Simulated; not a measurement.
A set of cells, compared by their work function (top / bottom face where they differ).

Cell A: a slab of W (bcc, Im-3m) cut along (110), 15 atoms, oblique cell of 6.37 × 2.76 Å (14.3 Å²), symmetry P1 within 0.02 Å, 14.5 Å thick under 16 Å of vacuum, in-plane vectors held at the crystal's; planes from bottom to top: W2 × 7 | N; added, foreign or displaced atoms, above the top plane: N bound to 3 W at 1.95–2.06 Å; spin state with PBE: run without spin, k-point mesh 9×20×1.
```xyz
15
Lattice="6.3674 0.0000 0.0000 1.5919 2.2512 0.0000 0.0000 0.0000 30.6197" Properties=species:S:1:pos:R:3 pbc="T T T"
W     -0.0026    -0.0057     8.0664
W      3.1834    -0.0014     8.0664
W      4.7722    -0.0037    10.2341
W      1.5888    -0.0033    10.2374
W     -0.0024    -0.0011    12.4960
W      3.1812    -0.0066    12.4951
W      4.7716    -0.0029    14.7536
W      1.5870    -0.0050    14.7424
W     -0.0127    -0.0146    16.9944
W      3.1833     0.0073    16.9951
W      4.7787    -0.0110    19.2338
W      1.5841    -0.0089    19.2590
W      0.0286     0.0834    21.5386
W      3.1332    -0.0591    21.4713
N      1.6544     0.5579    22.5875
```

Cell B: a slab of W (bcc, Im-3m) cut along (110), 8 atoms, oblique cell of 3.18 × 2.76 Å (7.2 Å²), symmetry Cm within 0.02 Å, 14.6 Å thick under 16 Å of vacuum, in-plane vectors held at the crystal's; planes from bottom to top: W × 7 | N; added, foreign or displaced atoms, above the top plane: N bound to 3 W at 1.98–1.99 Å; spin state with PBE: run without spin, k-point mesh 18×20×1.
```
CELL_PARAMETERS angstrom
      3.18370     0.00000     0.00000
      1.59185     2.25122     0.00000
      0.00000     0.00000    30.61974
ATOMIC_POSITIONS crystal
  W  0.99593 0.00813 0.26310
  W  0.49613 0.00771 0.33395
  W  0.99622 0.00752 0.40775
  W  0.49652 0.00693 0.48126
  W  0.99709 0.00571 0.55469
  W  0.49931 0.00139 0.62829
  W  0.01223 0.97551 0.70424
  N  0.38990 0.22042 0.73831
```

Computed with an electronic-structure code (plane waves, PAW), the program's default PAW set, cutoff 420 eV, 500 eV for r2SCAN. The structures are at rest with PBE, within the held lattices; other levels are single points on them. Neutral cells; Fermi-Dirac smearing of at most 0.10 eV in the solids, energies taken to zero width. The lattices are those relaxed with PBE, so at other levels the solids can be strained, which adds to the spread. No structure search was made; lower ones may exist. The runs are scalar-relativistic, without spin-orbit coupling. The d electrons get no Hubbard U. Values are for these cell sizes. A dispersion term ran beside these levels; it doesn't touch the electrons. Vacuum level less Fermi level; the slabs are metallic.

Give the work function (top / bottom face where they differ) (eV) at the level r2SCAN, cell by cell.


```json
[
 {"cell": "A", "r2SCAN": "5.72 / 4.85"},
 {"cell": "B", "r2SCAN": "6.63 / 4.85"}
]
```

With r2SCAN the top face's value of B exceeds that of A by 0.91 eV.

And at the other levels?


```
cell          PBE
----  -----------
A     5.60 / 4.79
B     6.42 / 4.79
```

With PBE the top face's value of B exceeds that of A by 0.82 eV.

The program is an electronic-structure code.
